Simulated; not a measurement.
CdS under a change: 7 layers

The parent structure is CdS in the zinc blende structure (space group F-43m, No. 216; a = 5.9271 Å). Axes: x, y, z lie along the cube axes.

Modification: a free-standing slab of 7 layers (14 atoms, 2 a layer) is cut normal to [110], with 15 Å of vacuum and the in-plane cell held at bulk.

Level of theory: PBE (PAW, scalar-relativistic without spin-orbit coupling), earlier PAW set. Settings: 8×6×1 k-points, 0.05 eV Fermi–Dirac smearing, for the changed cell.

* **Layer's space group (with vacuum)**: Pmm2 (No. 25)
* **Shortest interatomic distance**: 2.480 Å (base 2.567 Å)
* **Band gap**: 1.42 eV (base 1.04 eV)
* **Gap character**: direct at Γ
* **Valence-band top at Γ (three highest levels, from the VBM)**: 0.00, -0.06, -0.12 eV (base 0.00, 0.00, 0.00 eV)
* **Excess energy per area of both faces (slab less bulk energy over the cell's area: twice a surface energy)**: 0.71 J/m²
* **Change of the spacing d12 from its bulk value of 2.096 Å**: -9.1 %
* **Change of the spacing d23 from its bulk value of 2.096 Å**: +2.0 %

Cost of the whole job for the changed cell (relaxation, final SCF and bands): about 18 core-minutes (a rough figure).

Slab and bulk use different k-meshes, which limits the precision of the excess energy. Stability against distortions was not tested. k-point labels follow each cell's own Brillouin zone.
